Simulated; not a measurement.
Starting structure for OH on the 1x1 (10-10) surface of wurtzite ZnO (cut with top plane O + Zn), one in a 2x1 cell, started at the site 'bridge Zn-Zn (span 3.3 Å)'.

Host crystal: wurtzite ZnO, with a band gap (PBE, scalar-relativistic without spin-orbit coupling).

```
CELL_PARAMETERS angstrom
      6.55898     0.00000     0.00000
      0.00000     5.29379     0.00000
      0.00000     0.00000    28.50000
ATOMIC_POSITIONS crystal
  O  0.25000 0.37743 0.33452
  O  0.75000 0.37743 0.33452
  Zn 0.25000 0.03125 0.34633
  Zn 0.75000 0.03125 0.34633
  O  0.00000 0.87215 0.36753
  O  0.50000 0.87215 0.36753
  Zn 0.00000 0.49479 0.36289
  Zn 0.50000 0.49479 0.36289
  O  0.00000 0.37176 0.43285
  O  0.50000 0.37176 0.43285
  Zn 0.00000 0.99599 0.43628
  Zn 0.50000 0.99599 0.43628
  O  0.25000 0.87015 0.46746
  O  0.75000 0.87015 0.46746
  Zn 0.25000 0.49048 0.46515
  Zn 0.75000 0.49048 0.46515
  O  0.25000 0.37015 0.53254
  O  0.75000 0.37015 0.53254
  Zn 0.25000 0.99048 0.53485
  Zn 0.75000 0.99048 0.53485
  O  0.00000 0.87176 0.56715
  O  0.50000 0.87176 0.56715
  Zn 0.00000 0.49599 0.56372
  Zn 0.50000 0.49599 0.56372
  O  0.00000 0.37215 0.63247
  O  0.50000 0.37215 0.63247
  Zn 0.00000 0.99479 0.63711
  Zn 0.50000 0.99479 0.63711
  O  0.25000 0.87743 0.66548
  O  0.75000 0.87743 0.66548
  Zn 0.25000 0.53125 0.65367
  Zn 0.75000 0.53125 0.65367
  O  0.00000 0.53125 0.68794
  H  0.08385 0.53125 0.71601
```

All values below come from PBE (plane waves to 420 eV, PAW).

Model: 34-atom slab, 9.4 Å thick at the start under the adsorbate (thin: gaps and levels are the slab's own), 3x4x1 mesh, Fermi-Dirac 0.01 eV, dipole correction, 16 atoms held, the rest relaxed; no symmetry held; spin-polarised, no spin-orbit, no U, no dispersion correction. Held atoms (counted from 1): 1, 2, 3, 4, 5, 6, 7, 8, 9, 10, 11, 12, 13, 14, 15, 16.

Question: Which atoms move most when this structure relaxes, how far, and what energy is gained?

Answer: the energy falls by 3.21 eV. The run ends with a moment of 0.7 μB a cell, a value that depends on the mesh. At the end it is bonded to 2 Zn. In PBE it is, or lies within 0.03 eV of, the lowest of the starts that converged. Moves over a fifth of the largest (Å, atoms counted from 1):

```tsv
atom	Δx	Δy	Δz
O33	0.00	-0.42	0.74
H34	-0.55	0.32	0.56
Zn31	-0.15	-0.20	0.33
Zn32	0.16	-0.20	0.33
O25	0.00	-0.12	-0.23
O26	0.00	-0.01	0.20
O29	-0.01	-0.11	-0.18
O30	0.02	-0.11	-0.17
Zn24	0.00	-0.03	0.19
```

Path of the relaxation:

```json
[
 {"step": "1", "E − E_final (eV)": "3.214"},
 {"step": "2", "E − E_final (eV)": "1.918"},
 {"step": "4", "E − E_final (eV)": "0.571"},
 {"step": "5", "E − E_final (eV)": "0.286"},
 {"step": "7", "E − E_final (eV)": "0.060"},
 {"step": "8", "E − E_final (eV)": "0.039"},
 {"step": "11", "E − E_final (eV)": "0.001"},
 {"step": "12", "E − E_final (eV)": "0.000"}
]
```
